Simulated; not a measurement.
## hypothetical monolayer BP: the defect P vacancy

These are PBE, PAW (plane waves to 420 eV) values and carry that method's errors. Details: 32-site cell; 3×3×1 Γ-centred k-points; start: the P site; energies good to tenths of an eV.

Neighbours after relaxation, in Å: of the emptied site: B 1.44, B 1.45, B 2.05, P 2.89, P 2.91.

| charge | moment (μB) | point group | largest move off a lattice site (Å) |
|---|---|---|---|
| 0 | 1.0 | Cs | 0.53 |

Point groups are those of the whole cell at tolerances of 0.03 and 0.1 Å ("near" where only the looser one holds); none is given for unsettled states.

All states together cost around 90 core-minutes (rough).
